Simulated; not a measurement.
Input and output of a self-consistent single point for Bi (Im-3m, 1 atom in the cell) (unnamed code).

Computed with PBEsol, default PAW files made with PBE (plane waves; the unnamed code).

```xyz
1
Lattice="-1.9874 1.9874 1.9874 1.9874 -1.9874 1.9874 1.9874 1.9874 -1.9874" Properties=species:S:1:pos:R:3 pbc="T T T"
Bi     0.0000     0.0000     0.0000
```

Reference input (self-consistent single point, DFT, PBEsol, plane waves, default PAW files made with PBE): basis.ecutwfc = 420 eV; kpoints.mp_grid.grid = 12 12 12; hamiltonian.xc = pbesol; hamiltonian.pseudopotentials = {kind: paw} (the program's default PAW files); scf.occupations.method = gaussian; scf.occupations.width = 0.1 eV. This run's input differs from it in these lines:

Unnamed-code input:
```diff
@@ -11,3 +11,3 @@
 kpoints:
-  mp_grid: { grid: [12, 12, 12] }
+  mp_grid: { grid: [9, 9, 9] }
 hamiltonian:
@@ -16,3 +16,3 @@
 scf:
-  occupations: { method: gaussian, width: 0.1 eV }
+  occupations: { method: tetrahedron }
 output:
```

Output, abridged:

```
SCF iter   1: F=—  HF=-12241.909608 eV  |F-HF|=—  |Δ(HF+E_count)|=         —  Δρ=9.43e-4  dr2=1.44e-4  ethr=1.77e-3  ⟨swp⟩=6.3  Hψ=2514  notcnv=0
all-band conjugate gradients solve this SCF's bands
preconditioner: auto → Kerker (q_TF=auto, 2.412 Å⁻¹)
SCF iter   2: F=—  HF=-12241.909028 eV  |F-HF|=—  |Δ(HF+E_count)|=   5.80e-4  Δρ=7.19e-4  dr2=9.23e-5  ethr=9.63e-7  ⟨swp⟩=3.1  Hψ=1313  notcnv=0  defer=8
SCF iter   3: F=—  HF=-12241.909025 eV  |F-HF|=—  |Δ(HF+E_count)|=   3.12e-6  Δρ=4.22e-4  dr2=3.21e-5  ethr=6.15e-7  ⟨swp⟩=3.0  Hψ=923  notcnv=0  defer=8
SCF iter   4: F=—  HF=-12241.909012 eV  |F-HF|=—  |Δ(HF+E_count)|=   1.29e-5  Δρ=1.85e-4  dr2=5.74e-6  ethr=2.14e-7  ⟨swp⟩=2.9  Hψ=818  notcnv=0  defer=8
SCF iter   5: F=-12241.909011 eV  HF=-12241.909011 eV  |F-HF|=8.35e-8  |Δ(HF+E_count)|=   9.65e-7  Δρ=2.39e-5  dr2=9.12e-8  ethr=6.67e-10  ⟨swp⟩=4.3  Hψ=2069  notcnv=0
the band table was not solved further: it holds the bands as the self-consistency loop left them (on a frozen-density pass, as that pass's own solve left …
SCF 1 converged in 5 iterations: F = -12241.909011 eV  dr2 = 9.12e-8
Stability not checked (fill_not_monotonic)
Free energy (F): -12241.909011 eV
Internal energy: -12241.909012 eV  (E = F + TS)
E sigma→0 (E₀):  -12241.909011 eV
Entropy (-TS):   0.000001 eV (0.001 meV/atom)
Fermi energy:    11.447940 eV
--- Forces (eV/Å), atoms counted from 1 ---
  atom   1  Bi    -0.00000000     0.00000000    -0.00000000
--- Stress (GPa, compression-positive) ---
       -2.299567       0.000000      -0.000000
        0.000000      -2.299567       0.000000
        0.000000       0.000000      -2.299567
  P = ⅓ Tr σ = -2.2996 GPa (-22.996 kbar)
  The stress holds the Pulay correction. Without it, at fixed plane waves, as pw.x and ABINIT print it: P = -2.3282 GPa
```

The run converged in 5 iterations. Against the reference run the free energy goes up by 5.6 meV/atom and the pressure goes from -2.66 to -2.30 GPa. Mesh and occupations changed together, so these shifts can't be put down to either alone. The reference's free energy also holds a smearing term (-TS) of -3.6 meV/atom, which is nearly zero here. With tetrahedron occupations in a metal, the printed stress need not agree with the energy, so the pressure shift may be partly an artefact. Both runs leave out spin–orbit coupling, which is strong in Bi.

The starting cell comes from a database of computed structures (which also holds hypothetical and non-ambient phases and stackings), without a prior relaxation at this level. Its lattice was rescaled by up to half a per cent. The unnamed code's pressure includes its estimate of the finite-basis (Pulay) stress.
